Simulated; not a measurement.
Functionals compared on a constructed model of the (100) surface of fcc Cu, a pseudomorphic layer of Co in the host's stacking (bottom of the slab: a bare face, its two planes held), in the program (plane waves, PAW). The structure was relaxed with PBE; the other rows are single points on it. Cutoff 420 eV.

Slab: 7 atoms, 11.1 Å thick at the start; k 15x15x1, smearing 0.1 eV, dipole-corrected; 2 atoms held, the rest relaxed; symmetry of the start imposed; spin-polarised, ending with about 1.9 μB a cell; orders that need a larger cell were not tried, no spin-orbit, no U. It is one candidate, not shown to be the stable structure of the face. These notes are the PBE run's.

| functional | work function of the top face (eV) | magnetic moment of the cell (μB) | rough cost of the single point |
|---|---|---|---|
| PBE | 4.82 | 1.87 | – |
| RPBE | … | 1.87 | about 4 core-minutes (a rough figure) |

Some entries are withheld; supply them.


- RPBE, work function of the top face (eV): 4.66

The program is a quantum-chemistry and plane-wave code.
